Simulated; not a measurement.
B interstitial started as a split pair with Si in silicon

These are PBE, PAW (plane waves to 420 eV) values and carry that method's errors. The supercell holds 64 host sites (2×2×2 repeats of the unit cell), with a 2×2×2 shifted k-point sampling for the final energies. Site at the start: split with Si along <100>. Finite-size correction: monopole term and site-potential alignment. Dielectric constants: PBE linear response of the host. Host gap at this level: 0.61 eV. These values are not converged in cell size to better than tenths of an eV. Levels are measured in PBE's own, too narrow, gap. Spin–orbit coupling is left out. Each state is the lowest found from its start.

Formation energies E_f are given with the Fermi level at the valence-band maximum. Chemical conditions: host crystal and elements as references (Δμ(B) = 0.00 eV; B taken from its element, since no compound that bounds it was computed at this level; only phases computed here count, gases as isolated molecules at 0 K). Reference phases: B: alpha boron.

The name describes the start; the neighbours show where the added atom ended.

```csv
charge,moment (μB),point group,largest move off a lattice site (Å),neighbours of the added atom at the end (Å),image correction with alignment (eV),"E_f, host crystal and elements as references (eV)"
+2†,quenched,–,0.32,"Si 1.89, Si 1.97, Si 1.97, Si 3.28, Si 3.28, Si 3.28, Si 3.28",0.54,–
+1,not spin-polarised,C2v,0.32,"Si 1.88, Si 1.97, Si 1.97, Si 3.28, Si 3.29, Si 3.29, Si 3.29",0.20,3.36
0,1.0,Cs,0.28,"Si 1.91, Si 1.96, Si 1.98",0.00,3.71
−1,not spin-polarised,near Cs,0.28,"Si 1.95, Si 1.97, Si 1.98, Si 3.08, Si 3.11",0.05,4.18
```

† Not settled in this cell, so no level is given: charge +2: a level filled in part, carriers not clearly localised, level within 0.1 eV of a band edge or past it.

Point groups are those of the whole cell at tolerances of 0.03 and 0.1 Å ("near" where only the looser one holds); none is given for unsettled states.

Starting moments that weren't kept: charge +2 began with 1 μB and ended with 0.0.

No other site or start that was run ended lower by more than 0.1 eV.

Transition levels above the valence-band maximum: ε(+1/0) = 0.35 eV; ε(0/−1) = 0.47 eV. With a charge missing or unsettled, these needn't be thermodynamic levels.
